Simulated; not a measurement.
Where the default PAW files enter, the runs use the earlier of the program's two default sets.

Given:

```xyz
12
Lattice="4.9927 0.0000 0.0000 0.0000 4.9927 0.0000 0.0000 0.0000 6.9339" Properties=species:S:1:pos:R:3 pbc="T T T"
Si     1.5045     1.5045     3.4670
Si     0.9918     4.0008     5.2004
Si     3.4882     3.4882     0.0000
Si     4.0008     0.9918     1.7335
O      0.5314     1.1913     2.2196
O      1.3050     3.0277     3.9531
O      4.4613     3.8014     5.6866
O      3.6876     1.9650     0.4861
O      3.0277     1.3050     2.9808
O      3.8014     4.4613     1.2473
O      1.9650     3.6876     6.4478
O      1.1913     0.5314     4.7143
```

Space group of this cell: P4_12_12. The cell is taken as given.

All values below come from r2SCAN (plane waves, PAW).

The current runs along the normal of the first two printed vectors; no spin-orbit coupling. Scaled by the factor s: the length along the current (ions clamped). The meshes follow the cell: 6×6×6 and 6×6 across at s = 0.97, 6×6×6 and 6×6 across at s = 1.00, 6×6×4 and 6×6 across at s = 1.03.

```csv
s,mean pressure (GPa),slowest mid-gap decay constant κ (1/Å)
0.97,5.9,0.556
1.00,0.1,0.545
1.03,-4.8,?
```

**Question.** Take the slope of the slowest mid-gap decay constant κ against ln s from the two given rows, extrapolate to s = 1.03, and say what the run there gives.

**Answer.** Slope = (0.556 − 0.545) / ln 0.97 = -0.361 1/Å. The line gives 0.545 + (-0.361) × ln 1.03 = 0.534 1/Å. The run gives 0.533 1/Å, 0.001 1/Å under the line, 12 % of the predicted step.
